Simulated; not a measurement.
Start of a relaxation of (GaP)7/(GaAs)11 wurtzite (0001) superlattice on GaAs (GaP and GaAs held in this type, which need not be the stable form):

```yaml
crystal:
  lattice:
    - [4.04958, 0.00000, 0.00000]
    - [-2.02479, 3.50704, 0.00000]
    - [0.00000, 0.00000, 58.40032]
  atoms:
    - { symbol: Ga, position: [0.33333, 0.66667, 0.00000] }
    - { symbol: P, position: [0.33333, 0.66667, 0.03990] }
    - { symbol: Ga, position: [0.66667, 0.33333, 0.05306] }
    - { symbol: P, position: [0.66667, 0.33333, 0.09297] }
    - { symbol: Ga, position: [0.33333, 0.66667, 0.10613] }
    - { symbol: P, position: [0.33333, 0.66667, 0.14603] }
    - { symbol: Ga, position: [0.66667, 0.33333, 0.15919] }
    - { symbol: P, position: [0.66667, 0.33333, 0.19909] }
    - { symbol: Ga, position: [0.33333, 0.66667, 0.21225] }
    - { symbol: P, position: [0.33333, 0.66667, 0.25216] }
    - { symbol: Ga, position: [0.66667, 0.33333, 0.26532] }
    - { symbol: P, position: [0.66667, 0.33333, 0.30522] }
    - { symbol: Ga, position: [0.33333, 0.66667, 0.31838] }
    - { symbol: P, position: [0.33333, 0.66667, 0.35829] }
    - { symbol: Ga, position: [0.66667, 0.33333, 0.37145] }
    - { symbol: As, position: [0.66667, 0.33333, 0.41442] }
    - { symbol: Ga, position: [0.33333, 0.66667, 0.42859] }
    - { symbol: As, position: [0.33333, 0.66667, 0.47156] }
    - { symbol: Ga, position: [0.66667, 0.33333, 0.48573] }
    - { symbol: As, position: [0.66667, 0.33333, 0.52870] }
    - { symbol: Ga, position: [0.33333, 0.66667, 0.54287] }
    - { symbol: As, position: [0.33333, 0.66667, 0.58584] }
    - { symbol: Ga, position: [0.66667, 0.33333, 0.60001] }
    - { symbol: As, position: [0.66667, 0.33333, 0.64298] }
    - { symbol: Ga, position: [0.33333, 0.66667, 0.65715] }
    - { symbol: As, position: [0.33333, 0.66667, 0.70012] }
    - { symbol: Ga, position: [0.66667, 0.33333, 0.71429] }
    - { symbol: As, position: [0.66667, 0.33333, 0.75726] }
    - { symbol: Ga, position: [0.33333, 0.66667, 0.77143] }
    - { symbol: As, position: [0.33333, 0.66667, 0.81440] }
    - { symbol: Ga, position: [0.66667, 0.33333, 0.82858] }
    - { symbol: As, position: [0.66667, 0.33333, 0.87155] }
    - { symbol: Ga, position: [0.33333, 0.66667, 0.88572] }
    - { symbol: As, position: [0.33333, 0.66667, 0.92869] }
    - { symbol: Ga, position: [0.66667, 0.33333, 0.94286] }
    - { symbol: As, position: [0.66667, 0.33333, 0.98583] }
```

Method: PBE (plane waves to 420 eV, PAW). Spin–orbit coupling is left out. Its k-point mesh 9×9×1, Fermi–Dirac width 0.01 eV.

Held fixed: cell quantities a, b, angles; free forces relaxed under 0.02 eV/Å.

What does it relax into, and how much energy is released?

The energy falls by 0.150 eV, and the end has space group P3m1, which the start had and the run cannot lower.

```yaml
crystal:
  lattice:
    - [4.04958, 0.00000, 0.00000]
    - [-2.02479, 3.50704, 0.00000]
    - [0.00000, 0.00000, 58.79309]
  atoms:
    - { symbol: Ga, position: [0.33333, 0.66667, 0.99788] }
    - { symbol: P, position: [0.33333, 0.66667, 0.03871] }
    - { symbol: Ga, position: [0.66667, 0.33333, 0.05150] }
    - { symbol: P, position: [0.66667, 0.33333, 0.09239] }
    - { symbol: Ga, position: [0.33333, 0.66667, 0.10518] }
    - { symbol: P, position: [0.33333, 0.66667, 0.14607] }
    - { symbol: Ga, position: [0.66667, 0.33333, 0.15885] }
    - { symbol: P, position: [0.66667, 0.33333, 0.19975] }
    - { symbol: Ga, position: [0.33333, 0.66667, 0.21253] }
    - { symbol: P, position: [0.33333, 0.66667, 0.25343] }
    - { symbol: Ga, position: [0.66667, 0.33333, 0.26622] }
    - { symbol: P, position: [0.66667, 0.33333, 0.30712] }
    - { symbol: Ga, position: [0.33333, 0.66667, 0.31990] }
    - { symbol: P, position: [0.33333, 0.66667, 0.36082] }
    - { symbol: Ga, position: [0.66667, 0.33333, 0.37350] }
    - { symbol: As, position: [0.66667, 0.33333, 0.41600] }
    - { symbol: Ga, position: [0.33333, 0.66667, 0.43029] }
    - { symbol: As, position: [0.33333, 0.66667, 0.47273] }
    - { symbol: Ga, position: [0.66667, 0.33333, 0.48704] }
    - { symbol: As, position: [0.66667, 0.33333, 0.52949] }
    - { symbol: Ga, position: [0.33333, 0.66667, 0.54380] }
    - { symbol: As, position: [0.33333, 0.66667, 0.58624] }
    - { symbol: Ga, position: [0.66667, 0.33333, 0.60055] }
    - { symbol: As, position: [0.66667, 0.33333, 0.64300] }
    - { symbol: Ga, position: [0.33333, 0.66667, 0.65731] }
    - { symbol: As, position: [0.33333, 0.66667, 0.69976] }
    - { symbol: Ga, position: [0.66667, 0.33333, 0.71407] }
    - { symbol: As, position: [0.66667, 0.33333, 0.75652] }
    - { symbol: Ga, position: [0.33333, 0.66667, 0.77082] }
    - { symbol: As, position: [0.33333, 0.66667, 0.81327] }
    - { symbol: Ga, position: [0.66667, 0.33333, 0.82758] }
    - { symbol: As, position: [0.66667, 0.33333, 0.87003] }
    - { symbol: Ga, position: [0.33333, 0.66667, 0.88433] }
    - { symbol: As, position: [0.33333, 0.66667, 0.92677] }
    - { symbol: Ga, position: [0.66667, 0.33333, 0.94108] }
    - { symbol: As, position: [0.66667, 0.33333, 0.98348] }
```
